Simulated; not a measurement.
Defect: interstitial O in MoN (P-6m2), neutral cell. Computed with PBE, PAW (plane waves to 420 eV).

Cell of 54 host sites held at the relaxed PBE lattice; a 2×2×2 k-point mesh shifted by half a step along c; Fermi-Dirac width 0.10 eV, spin-restricted; finite-size errors left in. No zero-point or tunnelling terms. The host's phase is taken as given; its stability against other phases was not computed. Sites that were not tried may lie lower.

Barriers: single points on a 4×4×4 k-point mesh shifted by half a step along c at the bands' geometries.

Relaxed starting cell (atoms counted from 1):

```yaml
crystal:
  lattice:
    - [8.61913, 0.00000, 0.00000]
    - [-4.30956, 7.46438, 0.00000]
    - [0.00000, 0.00000, 8.54802]
  atoms:
    - { symbol: Mo, position: [0.00389, 0.00949, 0.00066] }
    - { symbol: Mo, position: [0.99923, 0.00025, 0.33431] }
    - { symbol: Mo, position: [0.99183, 0.99202, 0.66975] }
    - { symbol: Mo, position: [0.99914, 0.33673, 0.99926] }
    - { symbol: Mo, position: [0.00533, 0.33585, 0.33374] }
    - { symbol: Mo, position: [0.99462, 0.32590, 0.67114] }
    - { symbol: Mo, position: [0.00114, 0.66936, 0.99597] }
    - { symbol: Mo, position: [0.99805, 0.66365, 0.33690] }
    - { symbol: Mo, position: [0.99701, 0.66120, 0.66720] }
    - { symbol: Mo, position: [0.33852, 0.00981, 0.00075] }
    - { symbol: Mo, position: [0.33360, 0.00031, 0.33447] }
    - { symbol: Mo, position: [0.33320, 0.99216, 0.66983] }
    - { symbol: Mo, position: [0.33905, 0.34543, 0.01717] }
    - { symbol: Mo, position: [0.31567, 0.29872, 0.36530] }
    - { symbol: Mo, position: [0.32872, 0.32457, 0.68679] }
    - { symbol: Mo, position: [0.33498, 0.67422, 0.98723] }
    - { symbol: Mo, position: [0.32229, 0.68403, 0.31039] }
    - { symbol: Mo, position: [0.33021, 0.65907, 0.65535] }
    - { symbol: Mo, position: [0.66956, 0.00626, 0.00407] }
    - { symbol: Mo, position: [0.66417, 0.99584, 0.34242] }
    - { symbol: Mo, position: [0.66625, 0.99974, 0.67548] }
    - { symbol: Mo, position: [0.67057, 0.33675, 0.99926] }
    - { symbol: Mo, position: [0.66327, 0.33604, 0.33387] }
    - { symbol: Mo, position: [0.66414, 0.32605, 0.67112] }
    - { symbol: Mo, position: [0.67209, 0.67396, 0.98728] }
    - { symbol: Mo, position: [0.69433, 0.68394, 0.31048] }
    - { symbol: Mo, position: [0.66161, 0.65923, 0.65543] }
    - { symbol: N, position: [0.22323, 0.11369, 0.17722] }
    - { symbol: N, position: [0.21720, 0.10148, 0.53301] }
    - { symbol: N, position: [0.22606, 0.11951, 0.85528] }
    - { symbol: N, position: [0.20976, 0.45490, 0.14971] }
    - { symbol: N, position: [0.20370, 0.41865, 0.52366] }
    - { symbol: N, position: [0.22218, 0.44576, 0.83597] }
    - { symbol: N, position: [0.22191, 0.78300, 0.14179] }
    - { symbol: N, position: [0.22062, 0.77537, 0.49412] }
    - { symbol: N, position: [0.21967, 0.77133, 0.82022] }
    - { symbol: N, position: [0.55604, 0.11459, 0.16426] }
    - { symbol: N, position: [0.55405, 0.10928, 0.50232] }
    - { symbol: N, position: [0.55418, 0.10997, 0.83476] }
    - { symbol: N, position: [0.57766, 0.45461, 0.14971] }
    - { symbol: N, position: [0.54801, 0.41906, 0.52355] }
    - { symbol: N, position: [0.55644, 0.44573, 0.83599] }
    - { symbol: N, position: [0.56308, 0.79315, 0.15731] }
    - { symbol: N, position: [0.56393, 0.79554, 0.52241] }
    - { symbol: N, position: [0.55633, 0.77964, 0.83538] }
    - { symbol: N, position: [0.89127, 0.11440, 0.16405] }
    - { symbol: N, position: [0.88788, 0.10927, 0.50212] }
    - { symbol: N, position: [0.88860, 0.10979, 0.83456] }
    - { symbol: N, position: [0.88923, 0.44536, 0.16872] }
    - { symbol: N, position: [0.88790, 0.44290, 0.50760] }
    - { symbol: N, position: [0.88834, 0.44382, 0.83622] }
    - { symbol: N, position: [0.89406, 0.78296, 0.14211] }
    - { symbol: N, position: [0.88738, 0.77538, 0.49452] }
    - { symbol: N, position: [0.88455, 0.77124, 0.82039] }
    - { symbol: O, position: [0.44212, 0.55164, 0.34292] }
```

End state 1 differs by these moves (Å; atoms that move under 0.08 Å are left out):

```csv
atom,element,Δx,Δy,Δz
1,Mo,0.02,-0.08,0.04
3,Mo,0.01,0.07,-0.04
5,Mo,-0.09,0.00,-0.03
6,Mo,0.05,0.08,-0.03
7,Mo,0.06,-0.06,0.04
8,Mo,-0.07,0.02,-0.04
10,Mo,0.06,-0.11,0.00
13,Mo,0.04,-0.14,-0.02
14,Mo,-0.04,0.29,-0.16
15,Mo,0.03,-0.15,0.04
16,Mo,0.10,-0.10,-0.02
17,Mo,0.11,-0.10,0.04
18,Mo,-0.23,0.18,-0.16
20,Mo,-0.04,0.07,-0.10
21,Mo,0.00,-0.04,-0.07
23,Mo,0.04,-0.02,-0.07
24,Mo,-0.04,0.07,-0.10
25,Mo,0.04,-0.07,0.23
26,Mo,-0.22,-0.11,0.30
27,Mo,0.21,0.13,0.30
29,N,-0.02,0.08,-0.22
30,N,0.02,-0.10,0.04
31,N,0.16,-0.09,0.14
32,N,-0.14,0.25,-0.39
33,N,0.00,-0.18,0.14
34,N,0.08,-0.07,0.04
35,N,-0.06,0.05,-0.22
40,N,-0.14,-0.08,0.14
41,N,0.07,0.12,-0.38
42,N,0.10,-0.07,0.07
43,N,0.01,-0.12,0.07
44,N,-0.14,0.00,-0.38
45,N,0.14,0.07,0.14
52,N,-0.07,-0.02,0.33
53,N,-0.01,0.02,0.11
54,N,0.05,0.05,0.33
55,O,-0.02,0.04,2.70
```

Task: What forward and backward barriers to end state 1 does PBE, PAW give?

Result: forward 1.41 eV, backward 1.41 eV; at the saddle point atom 55 has neighbours Mo at 2.09, 2 Mo at 2.13, 2 Mo at 2.34, Mo at 2.36; N at 2.11, 2 N at 2.13 Å. The saddle point's order was not checked.
